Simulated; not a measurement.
# SiO2 under a change: O vacancy, symmetric start

Start from a 12-atom supercell of SiO2 in the rutile structure (space group P4_2/mnm, No. 136; a = 4.236 Å, c = 2.690 Å) at its relaxed geometry.

Perturbation: one O atom is removed, atoms relaxed at fixed cell.

All numbers come from PBE, no SOC. k-mesh 6×6×6 (Γ-centred); smearing 0.01 eV (Fermi–Dirac).

- Energy gained by relaxation = 0.09 eV
- The two nearest Si atoms, 1.77 Å from the O site in the base, move towards the vacancy; the third Si neighbour, at 1.84 Å in the base, moves outward

The cell is small, so the values are those of an ordered compound at a high defect concentration; dilute-limit values will differ. The defect started on the symmetric site and kept its symmetry, so it may sit on a saddle. Seeded moments were not kept for O vacancy. The defect cell is spin-polarised and ends with 0.0 μB.
